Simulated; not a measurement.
The starting structures come from a database of crystals and need not be the phases stable at ambient conditions.

# Evanescent states of LaMoN₃ (R3c, not sure to be the ambient phase, 10 atoms a cell, 13.3 Å³ an atom, -8 GPa at this level) along the normal of (100)

Calculation: PBEsol (plane waves, PAW).

The gap is the functional's own. No spin-orbit coupling. Mid-gap values are interpolated on the energy grid.

Energies count from the valence-band top; κ is the least over a 6×2 mesh across the current.

```csv
E (eV),κ (1/Å),where
0.04,0.107,Γ
0.10,0.183,Γ
0.17,0.193,off Γ
0.24,0.195,off Γ
0.32,0.195,off Γ
0.39,0.194,off Γ
0.46,0.192,off Γ
0.53,0.189,off Γ
0.59,0.184,off Γ
0.67,0.178,off Γ
0.73,0.170,off Γ
0.81,0.160,off Γ
0.88,0.148,off Γ
0.94,0.132,off Γ
1.01,0.109,off Γ
1.08,0.069,off Γ
```

Question: How thick must the barrier be to attenuate the transmission by 10^8 when the electrodes' Fermi level lies at 1.08 eV, and what attenuation does that film give at 0.04 eV?

Answer: d = 8 ln 10 / (2 × 0.069) = 133.5 Å. At 0.04 eV it gives 8 × 0.107/0.069 = 12.4 decades.
